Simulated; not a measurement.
Cell and atoms of molten Al20O24F12: The frame is taken from the liquid, at a set temperature of 2000 K (mean kinetic temperature of the stretch 1973 K), run with the CHGNet potential and a short-range wall. O and F atoms were pushed apart under 1.9 Å during the dynamics, to hinder bonds among them. The volume is set by the preparation, not predicted. It is a model cell: composition and starting density were chosen by hand, and all elements were melted together. The stretch lasted under a few ps.

```xyz
56
Lattice="8.6119 0.0000 0.0000 0.0000 8.6119 0.0000 0.0000 0.0000 8.6119" Properties=species:S:1:pos:R:3 pbc="T T T"
Al     0.6262     2.1725     4.3300
Al     8.2613     8.4313     2.2167
Al     4.7624     0.3977     2.0243
Al     3.9754     1.3788     5.1345
Al     6.3124     4.2406     4.2295
Al     2.6329     5.0681     8.5183
Al     6.7275     8.4701     8.4562
Al     7.5116     2.5654     6.6437
Al     3.4837     8.4338     7.5209
Al     4.0275     7.1966     4.0501
Al     6.0010     6.6609     6.6719
Al     0.3249     8.2517     5.4416
Al     2.0606     1.3238     1.0569
Al     0.9303     7.1701     8.1429
Al     0.4889     4.6054     2.0334
Al     1.9293     2.5337     7.0558
Al     8.4121     2.5054     0.5952
Al     2.6907     5.8527     6.0773
Al     5.7153     4.4614     0.6001
Al     3.2773     3.9616     3.6763
O      8.5738     0.1542     3.9186
O      7.7728     2.8590     4.6893
O      7.3971     7.7246     6.3846
O      7.5565     1.5501     8.1173
O      6.6469     0.5772     1.6588
O      1.4154     2.6039     8.5834
O      1.9802     0.0069     8.4787
O      2.1706     4.0574     2.1253
O      4.5115     0.4311     3.8253
O      8.3701     8.0562     0.5480
O      3.1743     6.3938     7.5273
O      3.1473     5.7013     4.3427
O      2.3944     4.2481     6.8956
O      4.9195     3.3282     4.3536
O      0.3984     1.7520     2.0542
O      4.5872     7.2066     5.9655
O      1.3870     7.3862     6.4959
O      4.9025     8.3633     8.5430
O      0.7441     1.4781     5.9267
O      5.8895     6.0158     8.3638
O      2.4112     2.3256     4.0565
O      7.4581     3.8943     1.0200
O      0.9157     5.4984     0.1555
O      3.3800     1.4938     6.7773
F      5.8315     3.3071     7.5683
F      5.0654     4.4882     2.3389
F      8.5196     4.0057     6.9445
F      5.6352     6.7781     3.1200
F      7.8636     4.8737     3.3095
F      3.7478     1.7977     1.5011
F      3.9801     3.6738     0.1969
F      2.4576     8.2676     4.3685
F      0.6673     6.6942     2.0371
F      6.9790     5.4496     5.6771
F      5.7061     1.2527     6.2718
F      3.5490     7.6950     2.1204
```

Computed with PBE, scalar-relativistic without spin-orbit coupling (plane waves to 420 eV, PAW). Sampling: one k-point at (1/4, 1/4, 1/4); Fermi-Dirac width 0.1 eV; no spin polarisation.

### Question
What static pressure (without the ions' kinetic part) does the frame have on this sampling and cutoff?

### Answer
0.67 GPa

### Question
What forces act on the atoms?

### Answer

```json
[
 {"atom": "Al1", "Fx": "1.24", "Fy": "-3.31", "Fz": "-2.53"},
 {"atom": "Al2", "Fx": "-1.27", "Fy": "0.64", "Fz": "1.19"},
 {"atom": "Al3", "Fx": "3.36", "Fy": "-1.21", "Fz": "-0.33"},
 {"atom": "Al4", "Fx": "1.86", "Fy": "1.75", "Fz": "-0.82"},
 {"atom": "Al5", "Fx": "4.18", "Fy": "0.04", "Fz": "0.18"},
 {"atom": "Al6", "Fx": "-0.37", "Fy": "-2.50", "Fz": "0.70"},
 {"atom": "Al7", "Fx": "0.63", "Fy": "2.19", "Fz": "0.88"},
 {"atom": "Al8", "Fx": "-2.01", "Fy": "-0.40", "Fz": "-0.99"},
 {"atom": "Al9", "Fx": "1.32", "Fy": "-2.12", "Fz": "-0.22"},
 {"atom": "Al10", "Fx": "1.60", "Fy": "3.13", "Fz": "-0.58"},
 {"atom": "Al11", "Fx": "2.42", "Fy": "-1.40", "Fz": "1.07"},
 {"atom": "Al12", "Fx": "-1.10", "Fy": "0.34", "Fz": "2.55"},
 {"atom": "Al13", "Fx": "-1.04", "Fy": "0.78", "Fz": "0.67"},
 {"atom": "Al14", "Fx": "-1.30", "Fy": "-0.10", "Fz": "2.30"},
 {"atom": "Al15", "Fx": "-0.90", "Fy": "3.96", "Fz": "-2.61"},
 {"atom": "Al16", "Fx": "0.73", "Fy": "-0.22", "Fz": "-5.01"},
 {"atom": "Al17", "Fx": "-2.88", "Fy": "-0.09", "Fz": "0.14"},
 {"atom": "Al18", "Fx": "-1.22", "Fy": "-0.24", "Fz": "-2.28"},
 {"atom": "Al19", "Fx": "1.26", "Fy": "-0.31", "Fz": "-2.15"},
 {"atom": "Al20", "Fx": "0.08", "Fy": "-0.85", "Fz": "-1.54"},
 {"atom": "O21", "Fx": "-0.44", "Fy": "0.51", "Fz": "-2.04"},
 {"atom": "O22", "Fx": "-4.18", "Fy": "2.41", "Fz": "0.98"},
 {"atom": "O23", "Fx": "-0.01", "Fy": "0.83", "Fz": "1.92"},
 {"atom": "O24", "Fx": "-0.36", "Fy": "-0.30", "Fz": "-2.23"},
 {"atom": "O25", "Fx": "-2.66", "Fy": "-0.92", "Fz": "1.26"},
 {"atom": "O26", "Fx": "0.44", "Fy": "-0.29", "Fz": "3.24"},
 {"atom": "O27", "Fx": "1.98", "Fy": "1.11", "Fz": "1.83"},
 {"atom": "O28", "Fx": "-0.15", "Fy": "1.12", "Fz": "1.17"},
 {"atom": "O29", "Fx": "1.77", "Fy": "-0.03", "Fz": "-1.23"},
 {"atom": "O30", "Fx": "-0.96", "Fy": "-1.23", "Fz": "-3.00"},
 {"atom": "O31", "Fx": "1.28", "Fy": "1.75", "Fz": "6.06"},
 {"atom": "O32", "Fx": "-0.79", "Fy": "-2.30", "Fz": "0.36"},
 {"atom": "O33", "Fx": "0.49", "Fy": "-0.36", "Fz": "-2.35"},
 {"atom": "O34", "Fx": "-3.01", "Fy": "-0.61", "Fz": "1.05"},
 {"atom": "O35", "Fx": "2.58", "Fy": "-1.35", "Fz": "0.72"},
 {"atom": "O36", "Fx": "-2.31", "Fy": "1.11", "Fz": "-3.26"},
 {"atom": "O37", "Fx": "0.44", "Fy": "-1.87", "Fz": "-2.75"},
 {"atom": "O38", "Fx": "0.43", "Fy": "1.39", "Fz": "0.72"},
 {"atom": "O39", "Fx": "0.33", "Fy": "0.36", "Fz": "2.69"},
 {"atom": "O40", "Fx": "0.47", "Fy": "-0.45", "Fz": "-0.62"},
 {"atom": "O41", "Fx": "0.89", "Fy": "1.78", "Fz": "1.37"},
 {"atom": "O42", "Fx": "1.05", "Fy": "0.42", "Fz": "1.37"},
 {"atom": "O43", "Fx": "1.47", "Fy": "-0.65", "Fz": "0.24"},
 {"atom": "O44", "Fx": "-1.36", "Fy": "-0.57", "Fz": "-0.14"},
 {"atom": "F45", "Fx": "1.57", "Fy": "1.08", "Fz": "-0.29"},
 {"atom": "F46", "Fx": "0.57", "Fy": "0.19", "Fz": "-1.06"},
 {"atom": "F47", "Fx": "-0.72", "Fy": "-1.96", "Fz": "0.00"},
 {"atom": "F48", "Fx": "-0.98", "Fy": "-0.36", "Fz": "1.49"},
 {"atom": "F49", "Fx": "-0.19", "Fy": "0.36", "Fz": "0.23"},
 {"atom": "F50", "Fx": "-0.91", "Fy": "-1.20", "Fz": "0.31"},
 {"atom": "F51", "Fx": "-0.34", "Fy": "2.84", "Fz": "0.58"},
 {"atom": "F52", "Fx": "-0.31", "Fy": "-1.11", "Fz": "1.00"},
 {"atom": "F53", "Fx": "-0.19", "Fy": "-0.41", "Fz": "3.46"},
 {"atom": "F54", "Fx": "-2.30", "Fy": "-1.50", "Fz": "-1.79"},
 {"atom": "F55", "Fx": "0.33", "Fy": "0.54", "Fz": "-1.60"},
 {"atom": "F56", "Fx": "-0.48", "Fy": "-0.40", "Fz": "-0.27"}
]
```
(forces in eV/Å)
